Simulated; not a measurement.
An input (PBE, scalar-relativistic without spin-orbit coupling):

Input:
```yaml
crystal:
  lattice:
    - [2.8367575234, 0, 0]
    - [0, 2.8367575234, 0]
    - [1.4183787617, -1.4183787617, 1.9761000287]
  atoms:
    - { symbol: Pt, position: [0, 0, 0] }
basis: { ecutwfc: 420, ecutrho_ratio: 4, xc_grid: 2, fft_grid_basis: typed }
kpoints: { mp_grid: { grid: [28, 28, 28] } }
hamiltonian:
  xc: pbe
  dispersion: none
  pseudopotentials: { kind: paw }
scf: { occupations: { method: fermi_dirac, width: 0.1 } }
relax: { f_tol: 0.005, max_steps: 50, cell: { stress_tol: 0.01, fix: [a, b, gamma] } }
output: { forces: true, stress: true }
checkpoint: { write: state.ck, write_every: 1000 }
```

Problem. Which symmetry and how many k-points will the program report, and about how many plane waves at Γ?

Solution. Space group I4/mmm (ITA 139) with 16 operations, k-points 1639 of 21952, and 323 plane waves at Γ.

Problem. And the final pressure?

Solution. -1.30 GPa (compression positive).

The cells carry an imposed strain or load. Stability against distortions was not tested. The final runs are not spin-polarised. The cell was made from Pt in the fcc (Cu type) structure (space group Fm-3m, No. 225) by this change: biaxial strain +1.00 %, plane normal [001], relaxed out of plane.
